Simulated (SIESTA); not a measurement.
Worked example: self-consistent single point of Be₃Rh (P6_3/mmc, 8 atoms in the cell) in SIESTA.

Computed with SIESTA with GGA PBEsol, numerical atomic orbitals DZP, PseudoDojo PBEsol standard norm-conserving potentials (rewritten from UPF to PSML).

```yaml
crystal:
  lattice:
    - [4.79878, 0.00000, 0.00000]
    - [-2.39939, 4.15587, 0.00000]
    - [0.00000, 0.00000, 3.73551]
  atoms:
    - { symbol: Be, position: [0.16015, 0.32031, 0.25000] }
    - { symbol: Be, position: [0.83984, 0.67969, 0.75000] }
    - { symbol: Be, position: [0.83984, 0.16015, 0.75000] }
    - { symbol: Be, position: [0.16015, 0.83984, 0.25000] }
    - { symbol: Be, position: [0.67969, 0.83984, 0.25000] }
    - { symbol: Be, position: [0.32031, 0.16015, 0.75000] }
    - { symbol: Rh, position: [0.33333, 0.66667, 0.75000] }
    - { symbol: Rh, position: [0.66667, 0.33333, 0.25000] }
```

Reference input (self-consistent single point, DFT, LDA PW92, numerical atomic orbitals DZP, PseudoDojo LDA standard norm-conserving potentials (rewritten from UPF to PSML)): XC.functional = LDA; XC.authors = PW92; potentials = PseudoDojo LDA standard; PAO.BasisSize = DZP; PAO.EnergyShift = 0.01 Ry; MeshCutoff = 300 Ry; kgrid.MonkhorstPack = 11 11 12; OccupationFunction = FD; ElectronicTemperature = 1160.45 K; PAO.Polarization.NonPerturbative = true; MaxSCFIterations = 150; SCF.Mixer.Method = Pulay. This run's input differs from it in these lines:

```diff
@@ -1,2 +1,2 @@
-# files in the folder: Be.psml Rh.psml (PseudoDojo LDA standard)
+# files in the folder: Be.psml Rh.psml (PseudoDojo PBEsol standard)
 SystemName  Be3Rh
@@ -28,4 +28,4 @@
 
-XC.functional                LDA
-XC.authors                   PW92
+XC.functional                GGA
+XC.authors                   PBEsol
 PAO.BasisSize                DZP
```

Log, with long lists cut:

```
        iscf     Eharris(eV)        E_KS(eV)     FreeEng(eV)     dDmax    Ef(eV) dHmax(eV)
   scf:    1    -8102.446352    -8511.326781    -8511.424573  5.223325 -6.739362 44.537108
   scf:    2    -8685.801267    -8612.917600    -8613.019983  3.323574 -8.719784 21.833662
   scf:    3    -8649.647110    -8644.358601    -8644.436737  1.739407-10.371155  0.408831
   scf:    4    -8644.380331    -8644.383324    -8644.461874  0.046686-10.346149  0.493025
   scf:    5    -8644.436251    -8644.418411    -8644.495786  0.024656-10.409842  0.122940
   scf:    6    -8644.382451    -8644.407359    -8644.484125  0.036402-10.445650  0.444659
   scf:    7    -8644.421485    -8644.419417    -8644.496720  0.021679-10.421550  0.002023
   scf:    8    -8644.419431    -8644.419425    -8644.496720  0.000724-10.422002  0.002333
   scf:    9    -8644.419423    -8644.419424    -8644.496722  0.000224-10.422113  0.000207
   scf:   10    -8644.419423    -8644.419424    -8644.496722  0.000027-10.422167  0.000121
SCF Convergence by DM+H criterion
max |DM_out - DM_in|         :     0.0000274849
max |H_out - H_in|      (eV) :     0.0001214207
SCF cycle converged after 10 iterations

Using DM_out to compute the final energy and forces

siesta: E_KS(eV) =            -8644.4194

siesta: E_KS - E_eggbox =     -8644.4194

siesta: Atomic forces (eV/Ang):
     1    0.000119    0.084495    0.000000
     2   -0.000119   -0.084496    0.000000
     3   -0.073167    0.042242    0.000000
     4    0.073167   -0.042243    0.000000
     5   -0.073116   -0.042350    0.000000
     6    0.073116    0.042350    0.000000
     7    0.000036   -0.000021   -0.000000
     8   -0.000036    0.000021   -0.000000
   Tot   -0.000000   -0.000000    0.000001
   Max    0.084496
   Res    0.042246    sqrt( Sum f_i^2 / 3N )
   Max    0.084496    constrained

   [... lines left out ...]
siesta: FreeEng =     -8644.496722
   [... lines left out ...]
siesta:     0.046601    0.000659    0.000000
siesta:     0.000659    0.047363   -0.000000
siesta:     0.000000   -0.000000    0.045014

siesta: Cell volume =         74.497595 Ang**3

siesta: Pressure (static):
siesta:                Solid            Molecule  Units
siesta:          -0.00050455         -0.00046896  Ry/Bohr**3
siesta:          -0.04632602         -0.04305803  eV/Ang**3
siesta:         -74.22246617        -68.98656799  kBar
```

The run converged in 10 iterations. Against the reference run the pressure goes from -12.91 to -7.42 GPa and the largest force goes from 0.157 to 0.084 eV/Å.

The starting cell comes from a database of computed structures (which also holds hypothetical and non-ambient phases and stackings), without a prior relaxation at this level. Its lattice was rescaled by a random factor within 2.5 % of one. Spin polarisation is off. Values carry the incompleteness of an atom-centred basis. With a pressure of about -7 GPa the cell is away from its equilibrium volume at this level.

Cost on one core of a shared machine: roughly 70 s.
